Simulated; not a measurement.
Step 1 of the relaxation of O vacancy + Al on the Hf site + Al on the Hf site in monoclinic HfO2, charge 0: positions (Å) and forces (eV/Å). All values below come from PBE, PAW (plane waves to 420 eV). 2×2×2 shifted k-points, no spin polarisation. The relaxation began from host sites, with small random moves.

```
95
Lattice="10.3230 0.0000 0.0034 0.0000 10.4240 0.0000 -1.8001 0.0000 10.5525" Properties=species:S:1:pos:R:3:forces:R:3 pbc="T T T"
Hf     1.2639     0.2065     1.0498   -0.5048    0.9817    1.1688
Al     0.7756     2.3265     3.7571    1.5762    3.3740   -2.5540
Hf     3.4748     2.8368     1.5348   -0.7244   -0.0349    0.9370
Hf     3.0322     4.9823     4.1790   -0.8315   -0.5834   -0.3543
O      0.0613     1.7647     1.8458    0.2016   -0.6900    1.6298
O      1.3917     3.8810     5.1888    0.3919   -0.9079   -0.5709
O      1.8930     3.9435     2.5235    0.0583    0.0139   -0.0191
O      2.4231     1.2696     2.7933   -1.0113    0.3096    0.0475
O      2.8296     1.3369     0.1211    0.0751   -0.0104   -0.2929
O      4.2255     3.4977     3.4472    0.3936   -0.0377   -0.0315
O      4.6786     4.3266     0.8048    0.1456    0.0907   -0.0886
Hf     0.3083     0.2361     6.4281    1.1216   -1.2317    1.9958
Hf    -0.1160     2.3802     9.0058   -0.0919    0.7045    0.6077
Hf     2.5792     2.8217     6.8132   -0.0766    0.9013   -0.2396
Hf     2.1268     4.9808     9.4586   -0.0968    0.1365    0.0465
O     -1.3150     0.8988     9.7464    0.0574   -0.0066   -0.2281
O     -0.9177     1.7351     7.1388    0.9411   -1.1880   -1.2918
O      0.5319     3.8708    10.4253    0.1147   -0.0975   -0.1830
O      0.9835     3.9447     7.7855    0.1385   -0.1902    0.3150
O      1.4697     1.2581     8.0431   -0.3447   -0.1442   -0.5400
O      1.8769     1.3451     5.3609   -2.6237   -0.4544   -0.5175
O      3.3309     3.4942     8.7222   -0.1100   -0.0407   -0.1312
O      3.7726     4.3247     6.0795   -0.0189   -0.2187    0.2436
Hf     1.2346     5.4396     1.0920    0.3135   -0.6023    0.6990
Hf     0.7800     7.5933     3.7450    0.3173   -0.6838   -0.2040
Hf     3.4797     8.0491     1.5371    0.1407   -0.3072    0.2658
Hf     2.9917    10.1680     4.1409    1.4570    0.8858   -0.1455
O     -0.4253     6.1014     4.4759    0.1210    0.2446    0.0717
O      0.0411     6.9239     1.8421   -0.1374    0.2226   -0.0838
O      1.4970     9.0929     5.1397   -1.3350    0.2023    0.2783
O      1.9088     9.2138     2.5024   -0.2483   -0.7436   -0.0478
O      2.3736     6.4690     2.7648   -0.0717    0.4113   -0.0648
O      2.8301     6.5544     0.1208   -0.0417    0.0503   -0.0954
O      4.2242     8.7055     3.4342   -0.1133   -0.1183   -0.0531
O      4.6729     9.5345     0.7955   -0.1940   -0.0130   -0.1388
Hf     0.3402     5.4283     6.3734   -0.0758   -0.6461   -0.4432
Hf    -0.1156     7.5909     9.0061   -0.1110   -0.5092    0.2337
Hf     2.5710     8.0341     6.8181    0.7411   -0.0295   -0.1907
Hf     2.1185    10.2029     9.4590    0.6549   -0.1458    0.3477
O     -1.3133     6.0979     9.7508   -0.0447    0.1953   -0.2381
O     -0.8661     6.9303     7.1084    0.0830   -0.0201    0.0828
O      0.5350     9.0763    10.4331   -0.0455    0.0452   -0.2772
O      0.9841     9.1591     7.7848   -0.3992    0.7190   -0.3487
O      1.4775     6.4709     8.0411   -0.1148    0.1684   -0.0217
O      1.9262     6.5478     5.4066   -0.1539    0.2468    0.1036
O      3.3215     8.7163     8.7130   -0.1842   -0.0109    0.0217
O      3.7872     9.5295     6.0802   -0.3125   -0.1603    0.0963
Hf     6.3899     0.2275     1.1051    0.2254   -0.3875    0.2650
Hf     5.9531     2.3865     3.7453   -0.7076   -0.6944   -0.0246
Hf     8.5905     2.8659     1.5502    1.4404   -0.8398    0.1708
Hf     8.1861     4.9937     4.1724    0.4281   -0.3217    0.4158
O      4.7373     0.8901     4.4740   -0.1171    0.0442    0.0821
O      5.1959     1.7208     1.8437    0.3087   -0.0014   -0.0773
O      6.5945     3.8654     5.1546   -0.1728    0.2100    0.0813
O      7.0424     3.9447     2.5159    0.1239    0.0575    0.0876
O      7.5507     1.2260     2.7222    0.8645   -0.3496    1.6905
O      7.9776     1.3411     0.1190    0.0123    0.2893   -0.0136
O      9.4135     3.4905     3.4954    0.5377   -1.5733    0.1186
O      9.8442     4.3266     0.8034   -0.3979   -0.0485   -0.0553
Hf     5.4976     0.2150     6.3749   -0.0539   -0.4513   -0.6086
Hf     5.0438     2.3823     9.0244    0.0200   -0.4167   -0.0304
Hf     7.6816     2.8508     6.8242    0.2022    0.0030   -0.3031
Hf     7.2806     4.9881     9.4499    0.3413    0.0516    0.2765
O      3.8454     0.8859     9.7503   -0.1957    0.0887   -0.2086
O      4.2879     1.7143     7.1106   -0.0727    0.0716    0.0935
O      5.6990     3.8670    10.4393   -0.0687    0.1670   -0.0886
O      6.1575     3.9412     7.7904   -0.2696    0.1464    0.2066
O      6.6410     1.2607     8.0411   -0.1616    0.1269   -0.0044
O      7.0269     1.3552     5.3882    1.5363   -0.3288   -0.4061
O      8.4990     3.4996     8.7193   -0.2174    0.1622    0.0044
O      8.9310     4.2656     6.0522    0.1473    0.5243    0.3562
Hf     6.4034     5.4323     1.1074   -0.3583    0.4679   -0.1537
Hf     5.9534     7.5952     3.7333    0.2837    0.7190    0.2392
Hf     8.6438     8.0438     1.5357   -0.4345    0.5986    0.2316
Al     8.1949    10.2570     4.1607   -3.0825   -2.4388   -0.5135
O      4.7419     6.0980     4.4744    0.1672    0.0575    0.1248
O      5.1939     6.9325     1.8447    0.1015   -0.2341   -0.2509
O      6.6093     9.0810     5.1583    0.8236    0.4932   -0.2224
O      6.9959     9.1811     2.5106    0.7857   -0.4575    0.0599
O      7.5414     6.4752     2.7603   -0.0065    0.0052   -0.1831
O      7.9906     6.5558     0.1214   -0.0468   -0.1292    0.0144
O      9.4287     8.6731     3.4154   -1.3032    2.5351    0.9734
O      9.8206     9.5856     0.7894    0.0534   -0.5172    0.1549
Hf     5.4952     5.4273     6.3748   -0.1530    0.4118   -0.2887
Hf     5.0429     7.5867     9.0146    0.0295    0.2576    0.0165
Hf     7.7462     8.0402     6.8185   -1.1471   -0.4651   -0.3705
Hf     7.2830    10.1928     9.4544   -0.3367    0.1674    0.0239
O      3.8477     6.1021     9.7475   -0.0006   -0.1127    0.1394
O      4.2870     6.9221     7.1218    0.0019   -0.0618   -0.0680
O      5.6955     9.0842    10.4247    0.0867   -0.1036   -0.0630
O      6.1469     9.1508     7.7916    0.1103   -0.0278    0.1182
O      6.6265     6.4817     8.0442    0.0922   -0.1595   -0.0765
O      7.0810     6.5457     5.3968    0.0395   -0.1034    0.1642
O      8.4932     8.7085     8.7090    0.1281    0.0637    0.0960
O      8.9537     9.5031     6.1305    1.3864    2.4269   -1.9914
```

The cell's energy here lies 4.88 eV above the relaxed end, reached after 8 steps.
